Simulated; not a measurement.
Run on Cd2SeS (P3m1, 4 atoms in the cell): zone-centre phonon calculation.

Method of the run: LDA (PW92), default PAW files made with PBE (plane waves).

```
CELL_PARAMETERS angstrom
      4.31054     0.00000     0.00000
     -2.15527     3.73304     0.00000
      0.00000     0.00000     7.02889
ATOMIC_POSITIONS crystal
  Cd 0.00000 0.00000 0.49023
  Cd 0.33333 0.66667 0.00964
  Se 0.33333 0.66667 0.62575
  S  0.00000 0.00000 0.12238
```

Reference input (self-consistent single point, DFT, LDA (PW92), plane waves, default PAW files made with PBE): basis.ecutwfc = 420 eV; kpoints.mp_grid.grid = 7 7 4; hamiltonian.xc = lda; hamiltonian.pseudopotentials = {kind: paw} (the program's default PAW files); scf.occupations.method = fermi_dirac; scf.occupations.width = 0.05 eV. This run's input differs from it in these lines:

Input:
```diff
@@ -19,7 +19,8 @@
 scf:
-  occupations: { method: fermi_dirac, width: 0.05 }
-output:
-  forces: true
-  eigenvalues: true
-  stress: true
+  occupations: { method: fixed }
+  convergence: { dr2_threshold: 1.0e-03 eV }
+phonons:
+  method: dfpt
+  dielectric: true
+  rigid_motions: translations
```

The program printed (abridged):

```
SCF iter   1: F=—  HF=-22490.667992 eV  |F-HF|=—  |Δ(HF+E_count)|=         —  Δρ=7.75e-3  dr2=6.66e-2  ethr=1.77e-3  ⟨swp⟩=5.0  Hψ=7279  notcnv=0  defer=299
all-band conjugate gradients solve this SCF's bands
preconditioner: auto → Resta (q_TF=auto, 2.468 Å⁻¹)
SCF iter   2: F=—  HF=-22490.649996 eV  |F-HF|=—  |Δ(HF+E_count)|=   1.80e-2  Δρ=3.11e-3  dr2=1.10e-2  ethr=1.07e-4  ⟨swp⟩=3.0  Hψ=4601  notcnv=0  defer=300
   [... lines left out ...]
SCF iter   4: F=—  HF=-22490.647025 eV  |F-HF|=—  |Δ(HF+E_count)|=   1.13e-4  Δρ=2.31e-4  dr2=8.09e-5  ethr=1.57e-6  ⟨swp⟩=2.8  Hψ=3158  notcnv=0  defer=300
iter 5 did not close the SCF: its close was put off for the readings that it lacked (scf_convergence_deferred on its scf_iter line)
SCF iter   5: F=-22490.647040 eV  HF=-22490.647036 eV  |F-HF|=4.02e-6  |Δ(HF+E_count)|=   1.11e-5  Δρ=8.03e-5  dr2=1.07e-5  ethr=1.31e-7  ⟨swp⟩=3.0  Hψ=3848  notcnv=0  defer=300
SCF iter   6: F=-22490.647042 eV  HF=-22490.647041 eV  |F-HF|=2.61e-7  |Δ(HF+E_count)|=   5.24e-6  Δρ=2.03e-5  dr2=8.07e-7  ethr=1.72e-8  ⟨swp⟩=12.3  Hψ=18091  notcnv=0
SCF 1 converged in 6 iterations: F = -22490.647042 eV  dr2 = 8.07e-7
DFPT response loops at Γ: preconditioner auto → none (the input reference at scf.mixing.eps_inf says where Resta's filter doesn't serve); β = 0.50 …
── the response to a field inside a basis, on 14×14×8 k-points: an SCF that follows is theirs, and a resumed run solves both again ──
── the response to a field inside a basis, on 14×14×8 k-points: an SCF that follows is theirs, and a resumed run solves both again ──
── the response to a field inside a basis, on 10×10×6 k-points: an SCF that follows is theirs, and a resumed run solves both again ──
Crystal: 4 atoms, lattice volume = 113.105 Å³
Bands: 32, of which v1, the nominal top of the filled ones, is band 31 counted from 1 (30 counted from 0)
k-points: 165
   [... lines left out ...]
WARN: field response: inside a basis, on 10×10×6 points, memory doesn't hold the 14×14×8 that were asked …
WARN: field response: ε∞ stands inside a basis, on 10×10×6 points …
Free energy (F): -22490.647042 eV
Fermi energy:    6.088868 eV
   [... lines left out ...]
        119.47      1             0.0570
   [... 6 lines left out ...]
  optical modes at Γ + LO–TO along q̂ = [0.0000, 0.0000, 1.0000]:
      ω (cm⁻¹)  modes    IR ((D/Å)²/amu)
         45.76      2             0.0034
        119.69      1             0.0084
        153.90      2             5.2382
        174.06      1             2.1850
        193.63      2             9.2821
        253.88      1             5.9772
```

The run took 11 SCF iterations in all, over two SCFs (6 in the first).  The full log also holds: “iter 5 did not close the SCF: its close was put off for the readings that it lacked (scf_convergence_deferred on its scf_iter line)”.

Summary of the result:
- Free energy E − TS (on the zero of these files) = -22490.6470 eV
- Top of the valence band (on the code's own zero) = 6.09 eV
- Gap on the k-point mesh = 0.39 eV
- Zone-centre frequencies (cm⁻¹; negative means imaginary) = 0, 0, 0, 46, 46, 119, 149, 154, 154, 194, 194, 230
- ε∞ on 10×10×6 k-points, which do not settle it (the program reads its error as about 0.4) (xx, yy, zz) = 7.97, 7.97, 7.80
- Born charges at the same 10×10×6 mesh (error read as about 0.17 e; mean of the diagonal, e) = Cd 2.26, Cd 2.29, Se -2.18, S -2.37

The starting cell comes from a database of computed structures (which also holds hypothetical and non-ambient phases and stackings), without a prior relaxation at this level. Its lattice was rescaled by up to half a per cent. The frequencies listed for the zone centre hold no LO-TO term.

Cost on one core of a shared machine: roughly 8 min.
